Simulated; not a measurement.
# A computed series for CsPbCl3: response to strain

Base system: CsPbCl₃ in the cubic perovskite structure (space group Pm-3m, No. 221; a = 5.619 Å). Axes: x, y, z lie along the cube axes.

Strains are applied to the cell and any free atomic positions relax; under biaxial strain the out-of-plane vector relaxes too.

All numbers come from PBEsol (PAW; 420 eV plane waves; no SOC).

Notes on the quantities. energy relative to the base: free energy F; pressure: mean of the normal stresses, compression positive.

| variant | band gap | energy relative to the base | ratio −ε⊥/ε∥ | pressure |
|---|---|---|---|---|
| base | 1.83 eV | 0 meV/atom | – | 0.00 GPa |
| biaxial strain +0.60 %, plane normal [001], relaxed out of plane | 1.86 eV | +0.5 meV/atom | – | -0.25 GPa |
| biaxial strain +1.20 %, plane normal [001], relaxed out of plane | 1.88 eV | +2.0 meV/atom | … | -0.48 GPa |
| biaxial strain +1.80 %, plane normal [001], relaxed out of plane | … | +4.3 meV/atom | 0.26 | -0.69 GPa |
| biaxial strain +2.40 %, plane normal [001], relaxed out of plane | 1.92 eV | … | 0.26 | -0.89 GPa |
| biaxial strain +3.00 %, plane normal [001], relaxed out of plane | 1.94 eV | +12 meV/atom | 0.26 | -1.07 GPa |

**Question.** Some entries are withheld; estimate them.

**Answer.** 
- biaxial strain +1.20 %, plane normal [001], relaxed out of plane, ratio −ε⊥/ε∥: 0.27
- biaxial strain +1.80 %, plane normal [001], relaxed out of plane, band gap: 1.90 eV
- biaxial strain +2.40 %, plane normal [001], relaxed out of plane, energy relative to the base: +7.5 meV/atom

Spin-orbit coupling, missing from the scalar runs, can matter with Pb. No phonon test of stability was made. Many cubic perovskites are stable only at high temperature; tilts and polar distortions were not tested. This is not the structure that CsPbCl3 has at room temperature and ambient pressure.
